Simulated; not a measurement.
Consider BeTe in the zinc blende structure (space group F-43m, No. 216; a = 5.6637 Å). Axes: x, y, z lie along the cube axes.

Now apply this change: compressive biaxial strain of 2.63 % in the plane normal to [001], as in epitaxy on a mismatched substrate; the out-of-plane cell vector and the atoms relax.

Levels (PAW): PBE (420 eV, no SOC); r2SCAN (500 eV, no spin-orbit coupling); HSE06 (420 eV, scalar-relativistic without spin-orbit coupling); PBE+SOC (420 eV, spin-orbit coupling included).

One geometry, relaxed with PBE, under each level:

The valence-band top lists the three highest levels at Γ (Kramers pairs under SOC), from the VBM.

| level | band gap | lowest conduction level above the VBM at special points | valence-band top at Γ | electron mass | hole mass | pressure |
|---|---|---|---|---|---|---|
| PBE | 1.75 eV | X 1.75 eV; M 2.08 eV; S₀ 2.94 eV; S 2.94 eV | 0.00, 0.00, -0.27 eV | 1.7 mₑ along k, 0.26 mₑ across (at X) | – | 2.05 GPa |
| r2SCAN | 2.10 eV | X 2.10 eV; M 2.45 eV; S₀ 3.32 eV; S 3.32 eV | – | 1.9 mₑ along k, 0.25 mₑ across (at X) | – | 1.91 GPa |
| HSE06 | 2.41 eV | X 2.41 eV; M 2.75 eV; S₀ 3.67 eV; Γ 4.34 eV | – | – | – | – |
| PBE+SOC | 1.46 eV | X 1.46 eV; M 1.78 eV; S₀ 2.63 eV; S 2.63 eV | 0.00, -0.17, -1.06 eV | 1.7 mₑ along k, 0.26 mₑ across (at X) | 0.30 mₑ out of plane, 0.23 mₑ in plane (at Γ) | 2.06 GPa |

Single points use the geometry relaxed with PBE. Their cutoffs differ, which shifts pressures a little. HSE06 gaps are upper bounds (no full band path). Differences between runs with and without spin-orbit coupling are approximate. Spin-orbit coupling, missing from the scalar runs, can matter with Te. Effective masses come from finite differences of ±0.01 Å⁻¹. Along k means along the line from Γ to the band edge. Stability against distortions was not tested. Labels are those of the standard path for the cell's own space group.
